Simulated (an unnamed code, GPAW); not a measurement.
A GPAW input for a self-consistent single point of LuHO2 (Pmn2_1, 8 atoms in the cell) (DFT LDA (Perdew-Wang 92), plane waves, GPAW PAW datasets LDA (gpaw-data 1.0.1)):

```python
from ase import Atoms
from ase.units import GPa
from gpaw import GPAW

atoms = Atoms(['Lu', 'Lu', 'H', 'H', 'O', 'O', 'O', 'O'],
              cell=[[3.291340, 0.000000, 0.000000],
                    [0.000000, 4.634508, 0.000000],
                    [0.000000, 0.000000, 5.200370]],
              positions=[[0.000000, 3.343566, 5.117840],
                         [1.645670, 1.290942, 2.517655],
                         [1.645670, 0.869804, 5.001248],
                         [0.000000, 3.764704, 2.401063],
                         [1.645670, 0.070305, 4.424579],
                         [0.000000, 4.564203, 1.824394],
                         [0.000000, 2.389135, 3.256056],
                         [1.645670, 2.245373, 0.655871]],
              pbc=True)

calc = GPAW(mode={'name': 'pw', 'ecut': 950},
            xc='LDA',
            kpts={'size': (7, 5, 4), 'gamma': True},
            occupations={'name': 'fermi-dirac', 'width': 0.01},
            nbands=-4,
            convergence={'density': 1e-05, 'bands': -2},
            symmetry={'symmorphic': False, 'tolerance': 0.0005},
            maxiter=100,
            txt='-')

atoms.calc = calc

energy = atoms.get_potential_energy()
print('Energy (eV):', round(energy, 6))
forces = atoms.get_forces()
print('Forces (eV/Ang):')
print(forces.round(5))
stress = atoms.get_stress()
print('Stress (GPa, Voigt):', (stress / GPa).round(4))
```

### Question
Write the same calculation as an input for the unnamed code.

### Answer
One input that does it (others would too):

Unnamed-code input:
```yaml
crystal:
  lattice:
    - [3.291340, 0.000000, 0.000000]
    - [0.000000, 4.634508, 0.000000]
    - [0.000000, 0.000000, 5.200370]
  atoms:
    - { symbol: Lu, position: [0.000000, 0.721450, 0.984130] }
    - { symbol: Lu, position: [0.500000, 0.278550, 0.484130] }
    - { symbol: H, position: [0.500000, 0.187680, 0.961710] }
    - { symbol: H, position: [0.000000, 0.812320, 0.461710] }
    - { symbol: O, position: [0.500000, 0.015170, 0.850820] }
    - { symbol: O, position: [0.000000, 0.984830, 0.350820] }
    - { symbol: O, position: [0.000000, 0.515510, 0.626120] }
    - { symbol: O, position: [0.500000, 0.484490, 0.126120] }
kpoints:
  mp_grid:
    grid: [7, 5, 4]
hamiltonian:
  xc: lda
  pseudopotentials:
    paw: { folder: ./paw }
    kind: paw
scf:
  occupations:
    method: fermi_dirac
    width: 0.01
output:
  forces: true
  eigenvalues: true
  stress: true
```

Basis settings and potentials, where a program has them, do not carry over. This input uses DFT, LDA (PW92), plane waves, PAW files made with PBE. LDA parametrisations can differ slightly between programs.

The starting cell comes from a database of computed structures (which also holds hypothetical and non-ambient phases and stackings), without a prior relaxation at this level. For this run, on top of that: lattice scaled by 0.98.
